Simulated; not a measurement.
The reference is BP in the zinc blende structure (space group F-43m, No. 216; a = 4.5483 Å). Axes: x, y, z lie along the cube axes.

Method: PBE, PAW, 420 eV (scalar-relativistic without spin-orbit coupling), earlier PAW set.

Before the change:

```
Quantity                           Result
-----------------------------  ----------
Shortest interatomic distance  3.722 bohr
```

One thing is altered: biaxial strain +1.79 %, plane normal [001], relaxed out of plane (Cartesian); in-plane vectors clamped, the third vector and the atoms free.

Task: How does this affect the in-plane stress?

Result: The mean in-plane stress (compression positive) is -6.4 GPa.

Task: Estimate the effect on the shortest interatomic distance.

Result: The shortest interatomic distance grows by 0.035 bohr to 3.757 bohr.

Whether these cells are dynamically stable was not tested.
